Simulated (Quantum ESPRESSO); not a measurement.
## Parameter sweep on MgZn3 (P-6m2, 4 atoms in the cell)

```xyz
4
Lattice="2.9772 0.0000 0.0000 -1.4886 2.5783 0.0000 0.0000 0.0000 8.7786" Properties=species:S:1:pos:R:3 pbc="T T T"
Mg     1.4886     0.8594     4.3893
Zn     1.4886     0.8594     0.0000
Zn     0.0000     0.0000     6.6702
Zn     0.0000     0.0000     2.1084
```

Base run A: PBEsol, GBRV 1.5 ultrasoft (PBESOL) pseudopotentials (Quantum ESPRESSO), self-consistent single point.

Its settings: ecutwfc = 50 Ry; ecutrho = 250 Ry; occupations = smearing; smearing = marzari-vanderbilt; degauss = 0.0073499 Ry; potentials = {Mg: mg_pbesol_v1.4.uspp.F.UPF, Zn: zn_pbesol_v1.uspp.F.UPF}; K_POINTS = automatic 12 12 3 0 0 0; conv_thr = 1e-10 Ry; mixing_beta = 0.3.

The starting cell comes from a database of computed structures (which also holds hypothetical and non-ambient phases and stackings), without a prior relaxation at this level. In the base run, with a pressure of about -4 GPa the cell is away from its equilibrium volume at this level.

ΔF is the free energy per atom less that of run A. 

Run A gave: pressure (GPa) -4.33; largest force (eV/Å) 0.217; TS (meV/atom) -0.2.

Runs:
- B: degauss = 0.000146997 Ry
- C: degauss = 0.000734986 Ry
- D: degauss = 0.0018375 Ry
- E: degauss = 0.0036749 Ry
- F: degauss = 0.011025 Ry
- G: degauss = 0.0147 Ry
- H: degauss = 0.02205 Ry
- I: degauss = 0.036749 Ry
- J: degauss = 0.058799 Ry

Problem. What does run G change against A?

Solution. The free energy goes up by 1.0 meV/atom, the pressure moves little (-4.33 to -4.36 GPa) and the largest force moves little (0.217 to 0.219 eV/Å).

Problem. What does run H change against A?

Solution. The free energy rises by 2.2 meV/atom, the pressure moves little (-4.33 to -4.34 GPa) and the largest force goes from 0.217 to 0.230 eV/Å.

```
run  ΔF (meV/atom)  pressure (GPa)  largest force (eV/Å)  TS (meV/atom)
---  -------------  --------------  --------------------  -------------
A             0.00           -4.33                 0.217           -0.2
B             0.12           -4.38                 0.216            0.0
C             0.12           -4.39                 0.215            0.0
D             0.11           -4.35                 0.216            0.0
E             0.05           -4.35                 0.217            0.1
F             0.34           -4.33                 0.216           -1.8
G             1.02           -4.36                 0.219           -2.9
H              2.2           -4.34                 0.230           -2.8
I              2.9           -4.24                 0.242           -0.1
J              3.3           -4.15                 0.242           -1.5
```
